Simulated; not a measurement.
**Response to strain in AlSb**

Consider AlSb in the zinc blende structure (space group F-43m, No. 216; a = 6.157 Å). Axes: x, y, z lie along the cube axes.

Strains are applied to the cell and any free atomic positions relax; under biaxial strain the out-of-plane vector relaxes too; under stress the whole cell relaxes.

Calculations: PBEsol/PAW, no SOC.

Notes on the quantities. energy relative to the base: free energy F.

| change | band gap | smallest direct gap | electron mass | energy relative to the base | gap character |
|---|---|---|---|---|---|
| base | 1.14 eV | 1.47 eV | 2.8 mₑ along k, 0.22 mₑ across (off the special points) | 0 meV/atom | – |
| biaxial strain −2.16 %, plane normal [001], relaxed out of plane | 0.95 eV | 1.55 eV | 2.6 mₑ along k, 0.23 mₑ across (off the special points) | +7.2 meV/atom | indirect, Γ → Γ–X (92 % along) |
| biaxial strain −1.51 %, plane normal [001], relaxed out of plane | 1.01 eV | 1.53 eV | 2.7 mₑ along k, 0.23 mₑ across (off the special points) | +3.5 meV/atom | indirect, Γ → Γ–X (92 % along) |
| biaxial strain +3.38 %, plane normal [001], relaxed out of plane | 0.70 eV | 1.00 eV | 0.86 mₑ along k, 0.22 mₑ across (off the special points) | +16 meV/atom | indirect, Γ → Γ–M (86 % along) |
| biaxial strain +2.37 %, plane normal [110], relaxed out of plane | 0.86 eV | 1.00 eV | 1.6 mₑ along k, 0.11 mₑ across (at R) | +11 meV/atom | indirect, Γ → R |
| biaxial strain −1.86 %, plane normal [111], relaxed out of plane | 0.95 eV | 1.53 eV | – | +7.6 meV/atom | indirect, Γ → F |
| isotropic strain −1.25 % | 1.08 eV | 1.77 eV | 2.7 mₑ along k, 0.22 mₑ across (off the special points) | +7.2 meV/atom | – |
| isotropic strain −0.68 % | 1.11 eV | 1.63 eV | 2.8 mₑ along k, 0.22 mₑ across (off the special points) | +2.1 meV/atom | – |
| uniaxial strain ε_zz = −1.01 % | 1.05 eV | 1.52 eV | 2.8 mₑ along k, 0.23 mₑ across (off the special points) | +0.8 meV/atom | indirect, Γ → Γ–M (92 % along) |
| uniaxial stress, 0.5 GPa tension along x | (withheld) | (withheld) | 2.8 mₑ along k, 0.23 mₑ across (off the special points) | (withheld) | indirect, Γ → Γ–X (92 % along) |

### Question
Complete the table.

### Answer

- uniaxial stress, 0.5 GPa tension along x, band gap: 1.10 eV
- uniaxial stress, 0.5 GPa tension along x, smallest direct gap: 1.43 eV
- uniaxial stress, 0.5 GPa tension along x, energy relative to the base: +0.4 meV/atom

A biaxial case was relaxed in a doubled cell and then solved in the primitive one. Spin-orbit coupling, missing from the scalar runs, can matter with Sb. Masses are band curvatures over ±0.01 Å⁻¹ around the edge. Along k means along the line from Γ to the band edge. Stability under load was not tested beyond the relaxation. k-point labels follow each cell's own Brillouin zone.
